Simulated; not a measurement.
## TlCl: response to strain

Consider TlCl in the CsCl type structure (space group Pm-3m, No. 221).

```yaml
crystal:
  lattice:
    - [3.90007, 0.00000, 0.00000]
    - [0.00000, 3.90007, 0.00000]
    - [0.00000, 0.00000, 3.90007]
  atoms:
    - { symbol: Tl, position: [0.00000, 0.00000, 0.00000] }
    - { symbol: Cl, position: [0.50000, 0.50000, 0.50000] }
```

Cartesian axes are those of the cell as printed.

Strains are applied to the cell and any free atomic positions relax; under biaxial strain the out-of-plane vector relaxes too.

Level of theory: PBE, scalar-relativistic without spin-orbit coupling.

Notes on the quantities. energy relative to the base: free energy F.

```json
[
 {"biaxial strain, plane normal [111], relaxed out of plane (%)": "0", "energy relative to the base (meV/atom)": "0.0"},
 {"biaxial strain, plane normal [111], relaxed out of plane (%)": "0.42", "energy relative to the base (meV/atom)": "0.1"},
 {"biaxial strain, plane normal [111], relaxed out of plane (%)": "0.83", "energy relative to the base (meV/atom)": "?"},
 {"biaxial strain, plane normal [111], relaxed out of plane (%)": "1.25", "energy relative to the base (meV/atom)": "0.7"},
 {"biaxial strain, plane normal [111], relaxed out of plane (%)": "1.67", "energy relative to the base (meV/atom)": "1.3"},
 {"biaxial strain, plane normal [111], relaxed out of plane (%)": "2.08", "energy relative to the base (meV/atom)": "1.9"},
 {"biaxial strain, plane normal [111], relaxed out of plane (%)": "2.5", "energy relative to the base (meV/atom)": "2.8"}
]
```

Problem. Fit ΔE = Aε² + Bε³ (ε in %) to the rows shown and predict the withheld row.

Solution. Least squares on the printed values gives A = 0.464 and B = -0.0074 meV/atom (largest residual 0.0 meV/atom); this predicts 0.3 meV/atom, and the run gives 0.3 meV/atom, in agreement.

No phonon test of stability was made.
